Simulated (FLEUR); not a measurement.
# Worked example: self-consistent single point of BaS (Fm-3m, 2 atoms in the cell) in FLEUR

Computed with PBEsol, all-electron FLAPW (FLEUR), scalar-relativistic valence.

Input as run:

Input of the input generator:

```
BaS crystal
&input film=f /
0.0000000000 0.7071067812 0.7071067812
0.7071067812 0.0000000000 0.7071067812
0.7071067812 0.7071067812 0.0000000000
8.5641775107
1.0 1.0 1.0

2
56 0.0000000000 0.0000000000 0.0000000000
16 0.5000000000 0.5000000000 0.5000000000

&comp jspins=1 /
&exco xctyp='PBEs' /
&kpt div1=3 div2=3 div3=3 /
&end /
```

```xml
<?xml version="1.0" encoding="UTF-8" standalone="no"?>
<fleurInput fleurInputVersion="0.39">
   <comment>
      BaS crystal                                                                                         
   </comment>
   <calculationSetup>
      <cutoffs Kmax="4.0" Gmax="20.0" GmaxXC="20.0" numbands="0"/>
      <scfLoop itmax="100" minDistance="0.00001" maxIterBroyd="15" imix="Anderson" alpha="0.05" precondParam="0.0" spinf="2.0"/>
      <coreElectrons ctail="T" frcor="F" kcrel="0" coretail_lmax="0"/>
      <xcFunctional name="PBEs" relativisticCorrections="F"/>
      <magnetism jspins="1"/>
      <soc l_soc="F" theta="0.0" phi="0.0" spav="F"/>
      <expertModes spex="0" secvar="F"/>
      <geometryOptimization l_f="T" forcealpha="1.0" forcemix="BFGS" epsdisp="0.00001" epsforce="0.00001"/>
      <ldaU l_linMix="F" mixParam="0.05" spinf="1.0"/>
   </calculationSetup>
   <cell>
      <bzIntegration valenceElectrons="26.0" mode="hist" fermiSmearingEnergy="0.00073499">
         <kPointListSelection listName="default-1"/>
         <!-- k-points included here -->
         <xi:include xmlns:xi="http://www.w3.org/2001/XInclude" href="kpts.xml"> </xi:include>
      </bzIntegration>
      <!-- symmetry operations included here -->
      <xi:include xmlns:xi="http://www.w3.org/2001/XInclude" href="sym.xml"> </xi:include>
      <bulkLattice scale="1.0">
         <bravaisMatrix>
            <row-1>    0.0000000000000000     6.0557879932165060     6.0557879932165060</row-1>
            <row-2>    6.0557879932165060     0.0000000000000000     6.0557879932165060</row-2>
            <row-3>    6.0557879932165060     6.0557879932165060     0.0000000000000000</row-3>
         </bravaisMatrix>
      </bulkLattice>
   </cell>
   <atomSpecies>
      <species name="Barium (Ba)" element="Ba" atomicNumber="56">
         <mtSphere radius="2.66" gridPoints="879" logIncrement="0.015"/>
         <atomicCutoffs lmax="7" lnonsphr="5"/>
         <electronConfig flipSpins="F">
            <coreConfig>(1s1/2) (2s1/2) (2p1/2) (2p3/2) (3s1/2) (3p1/2) (3p3/2) (4s1/2) (3d3/2) (3d5/2) (4p1/2) (4p3/2)</coreConfig>
            <valenceConfig>(5s1/2) (4d3/2) (4d5/2) (5p1/2) (5p3/2) (6s1/2)</valenceConfig>
         </electronConfig>
         <energyParameters s="6" p="5" d="4" f="4"/>
         <lo type="SCLO" l="0" n="5" eDeriv="0"/>
         <lo type="HELO" l="1" n="6" eDeriv="0"/>
         <lo type="HELO" l="1" n="6" eDeriv="1"/>
         <lo type="HELO" l="2" n="5" eDeriv="0"/>
         <lo type="HELO" l="2" n="5" eDeriv="1"/>
         <lo type="SCLO" l="3" n="4" eDeriv="2"/>
      </species>
      <species name="Sulfur (S)" element="S" atomicNumber="16">
         <mtSphere radius="2.66" gridPoints="879" logIncrement="0.013"/>
         <atomicCutoffs lmax="7" lnonsphr="5"/>
         <electronConfig flipSpins="F">
            <coreConfig>(1s1/2) (2s1/2) (2p1/2) (2p3/2)</coreConfig>
            <valenceConfig>(3s1/2) (3p1/2) (3p3/2)</valenceConfig>
            <stateOccupation state="(3p1/2)" spinUp="0.6666666666667" spinDown="0.6666666666667"/>
            <stateOccupation state="(3p3/2)" spinUp="1.3333333333333" spinDown="1.3333333333333"/>
         </electronConfig>
         <energyParameters s="3" p="3" d="3" f="4"/>
         <lo type="SCLO" l="0" n="3" eDeriv="2"/>
         <lo type="SCLO" l="1" n="3" eDeriv="2"/>
         <lo type="SCLO" l="2" n="3" eDeriv="2"/>
         <lo type="SCLO" l="3" n="4" eDeriv="2"/>
      </species>
   </atomSpecies>
   <atomGroups>
      <atomGroup species="Barium (Ba)">
         <relPos label="                   1">.0000000000 .0000000000 .0000000000</relPos>
         <force calculate="T" relaxXYZ="TTT"/>
      </atomGroup>
      <atomGroup species="Sulfur (S)">
         <relPos label="                   2">1.000/2.000 1.000/2.000 1.000/2.000</relPos>
         <force calculate="T" relaxXYZ="TTT"/>
      </atomGroup>
   </atomGroups>
   <output dos="F" band="F" slice="F">
      <checks vchk="F" cdinf="F"/>
      <bandDOS minEnergy="-.5*Htr" maxEnergy="0.5*Htr" sigma="0.015" storeEVData="T"/>
      <vacuumDOS vacdos="F" integ="F" star="F" nstars="0" locx1="0.0" locy1="0.0" locx2="0.0" locy2="0.0" nstm="0" tworkf="0.0"/>
      <unfoldingBand unfoldBand="F" supercellX="1" supercellY="1" supercellZ="1"/>
      <plotting iplot="0" polar="F">
         <plot TwoD="T" vec1="  1.0  0.0  0.0" vec2="  0.0  1.0  0.0" vec3="  0.0  0.0  1.0" zero="  0.0  0.0  0.0" file="plot"/>
      </plotting>
      <chargeDensitySlicing numkpt="0" minEigenval="0.0" maxEigenval="0.0" nnne="0" pallst="F"/>
      <specialOutput eonly="F"/>
      <magneticCircularDichroism mcd="F" energyLo="-10.0" energyUp="0.0"/>
   </output>
  <!-- We include the file relax.xml here to enable relaxations (see documentation) -->
  <xi:include xmlns:xi="http://www.w3.org/2001/XInclude" href="relax.xml"> <xi:fallback/> </xi:include>
</fleurInput>
```

Output, abridged:

```
      Welcome to FLEUR        (www.flapw.de)
      MaX-Release 8.1          (www.max-centre.eu)

 ========== k-point set info ==========
 Selected k-point list: default-1
 k-point list type: mesh
 3 x 3 x 3
 Number of k points: 4

 ------------Calculation Setup---------------------------
           1           2           4
 Number of basis functions:          615
 Iteration:     1   Distance:       6.21811973 me/bohr^3
 Iteration:     2   Distance:       5.51287739 me/bohr^3
 Iteration:     3   Distance:       2.45648109 me/bohr^3
 Iteration:     4   Distance:       1.51549351 me/bohr^3
 Iteration:     5   Distance:       0.44556349 me/bohr^3
 Iteration:     6   Distance:       0.37064705 me/bohr^3
   [... 4 lines left out ...]
 Iteration:    11   Distance:       0.00113090 me/bohr^3
 Iteration:    12   Distance:       0.00022849 me/bohr^3
 Iteration:    13   Distance:       0.00001710 me/bohr^3
 Iteration:    14   Distance:       0.00001375 me/bohr^3
 Iteration:    15   Distance:       0.00000109 me/bohr^3

 Run finished successfully
 Stop message:
   Structural relaxation: Done

[file out, last iteration]
             iter=     16
          p o t e n t i a l   g e n e r a t o r
[...]
          integral of pseudo charge density inside the slab=        0.000000   0.000000
     coulomb potential in the interstitial region:
          density-coulomb potential integrals
          total density-coulomb potenti   -14023.3039037529
          density-effective potential integrals for spin  1
          total density-effective poten   -1.4312674668E+04
          charge density-energy density integrals
          total charge density-energy d   -2.2017839596E+02
 Updated energy parameters for spin:           1
  Atom    1 6s branch from -0.58 to  3.12 htr. ; e_l =  0.1973
  Atom    1 5p branch from -6.15 to  0.13 htr. ; e_l = -0.2104
  Atom    1 4d branch from-27.59 to -2.80 htr. ; e_l = -2.7677
  Atom    1 4f branch from -9.99 to  0.67 htr. ; e_l =  0.4574
  Atom    1 5s branch from -8.46 to -0.58 htr. ; e_l(l -0.7627
  Atom    1-6p branch from  2.55 to  2.55 htr. ; e_l(l  2.5482
  Atom    1-6p branch from  2.55 to  2.55 htr. ; e_l(l  2.5482
  Atom    1-5d branch from  0.92 to  0.92 htr. ; e_l(l  0.9246
  Atom    1-5d branch from  0.92 to  0.92 htr. ; e_l(l  0.9246
  Atom    1 4f branch from -9.99 to  0.67 htr. ; e_l(l  0.4570
  Atom    2 3s branch from -7.25 to  0.05 htr. ; e_l = -0.1768
  Atom    2 3p branch from -5.23 to  0.55 htr. ; e_l =  0.1679
  Atom    2 3d branch from -9.99 to  1.25 htr. ; e_l =  0.4903
  Atom    2 4f branch from -9.99 to  2.79 htr. ; e_l =  0.6738
  Atom    2 3s branch from -7.25 to  0.05 htr. ; e_l(l -0.1768
  Atom    2 3p branch from -5.23 to  0.55 htr. ; e_l(l  0.1671
  Atom    2 3d branch from -9.99 to  1.25 htr. ; e_l(l  0.4902
  Atom    2 4f branch from -9.99 to  2.79 htr. ; e_l(l  0.6738
[...]
 fermi energy and band-weighting factors:
at   0.33333   0.33333   0.33333   k-weight:    0.296296
   21 eigenvalues :
   -2.805562   -2.805561   -2.805561   -2.805259   -2.805259   -0.758722   -0.244881   -0.211243
   -0.211243   -0.145088    0.138220    0.164941    0.164941    0.353331    0.388984    0.388984
    0.411458    0.457920    0.457920    0.523516    0.523516
   [... 2 blocks of this kind left out ...]

[...]
FERMIE:
          first approx. to ef    (T=0)  :   0.194788 htr   (energy of the highest occ. eigenvalue)
          number of occ. states  (T=0)  :         52
          first approx. to seigv (T=0)  : -30.221673 htr
          sum of weights of occ. states :  13.000000
          sum of semicore charge        :   0.000000 e
FERHIS:  Fermi-Energy by histogram:
          bandgap                     :   0.087674 htr
          charge neutrality (T=0)     :   0.000000    (zero if the highest occ. eigenvalue is "entirely" occupied)
          no eigenvalues within 8 tkb of ef reverts to the t=0 k method.
          number of occ. states       :        52
          sum of the valence weights  :   13.000000
          entropy         :   0.000000 *kb htr/K =   0.00000 htr/K
          sum of val. single particle energies:       -30.2216727756 htr
 Direct bandgap for spin            1 :    9.3162454372900605E-002  Htr
 at k-point            2  with k-vector    0.0000000000000000       0.33333333333333331       0.33333333333333331
          valence density: spin= 1
[...]
     l-like charge
     atom     s        p        d        f        total
 -->  1    1.94191  5.25132 10.18272  0.02440   17.40211
 -->  2    1.76950  3.89059  0.01573  0.00424    5.68157
          total charge for spin  1=   26.000000
          interst. charge =       2.916323
          mt charge=             17.402105    5.681572
          total charge  =   26.000000
          z= 56.     r(1)=  0.507251E-05     dx= 0.015000     m.t.index= 879
               n    l     j    energy       weight
               1.   0.   0.5-1367.0628      2.0000
               2.   0.   0.5 -215.6063      2.0000
               2.   1.   0.5 -203.0884      2.0000
   [... 9 lines left out ...]
          atom type    1  (spin 1)
          kinetic energy=  0.841882852912E+04     sum of the eigenvalues= -0.497628153720E+04
          0.00001440  electrons lost from core.
          z= 16.     r(1)=  0.293660E-04     dx= 0.013000     m.t.index= 879
               n    l     j    energy       weight
               1.   0.   0.5  -87.7402      2.0000
               2.   0.   0.5   -7.2543      2.0000
               2.   1.   0.5   -5.2660      2.0000
               2.   1.   1.5   -5.2197      4.0000
          atom type    2  (spin 1)
          kinetic energy=  0.386827353712E+03     sum of the eigenvalues= -0.221399593517E+03
          0.00000338  electrons lost from core.
          total charge for spin  1=   72.000000
          interst. charge =       2.916340
          mt charge=             53.402091   15.681569
          total charge  =   72.000000
          zc=    72.000000     qfix=    1.000000
     t o t a l  e n e r g y
          sum of eigenvalues =             -5227.9028034932
          density-coulomb potential int   -14023.3039037529
          density-effective potential i   -14312.6746679868
          charge density-ex.-corr.energ     -220.1783959627
          el.-nucl. inter. diff. m.t.       9877.3620209893
          Madelung term for atom type:       -30.9687625660
          el.-nucl. inter. diff. m.t.        475.8493706561
          Madelung term for atom type:        -3.6573485549
 ---->    total energy=                    -8534.8959861119 htr
 ---->    (input%tkb*entropy) TS=              0.0000000000 htr
 ---->    free energy=                     -8534.8959861119 htr
      extrapolation for T->0
 ---->    total electron energy=           -8534.8959861119 htr
 ***** TOTAL FORCES ON ATOMS *****
 TOTAL FORCE FOR ATOM TYPE=  1  X=  0.000   Y=  0.000   Z=  0.000
                       FX_TOT= 0.000000 FY_TOT= 0.000000 FZ_TOT= 0.000000
 TOTAL FORCE FOR ATOM TYPE=  2  X=  6.056   Y=  6.056   Z=  6.056
                       FX_TOT= 0.000000 FY_TOT= 0.000000 FZ_TOT= 0.000000
 Structural relaxation: Done
```

The run converged in 15 iterations. FLEUR gives forces in its relaxation mode, with a further iteration, so its stop message speaks of a relaxation.

The starting cell has typed, rounded lattice constants, without a prior relaxation at this level. Its lattice was rescaled by up to half a per cent. Values depend on the basis (sphere radii, cutoffs, local orbitals), which need not be converged.

Cost on one core of a shared machine: roughly 30 s.
